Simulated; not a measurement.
Base system: AgCl in the rock salt structure (space group Fm-3m, No. 225; a = 5.447 Å).

Method: PBEsol (PAW, no spin-orbit coupling).

For the base:

| Quantity | Result |
|---|---|
| Gap character | indirect, L → Γ |
| Smallest direct gap | 3.03 eV |

It is then changed as follows: an isotropic linear strain of +1.00 %, atoms relaxed at fixed cell.

**Question.** Predict the new gap character.

**Answer.** The gap character stays indirect, L → Γ.

**Question.** Predict the new smallest direct gap.

**Answer.** The smallest direct gap shrinks by 0.11 eV, from 3.03 eV to 2.92 eV.

**Question.** What is the mean deformation potential ΔEg/Δln V of the fundamental (indirect) gap over this strain?

**Answer.** The mean deformation potential ΔEg/Δln V of the indirect gap is +0.1 eV. Unlike the smallest direct gap, the indirect gap hardly changes (0.72 eV before, 0.73 eV after).

Stability against distortions was not tested.
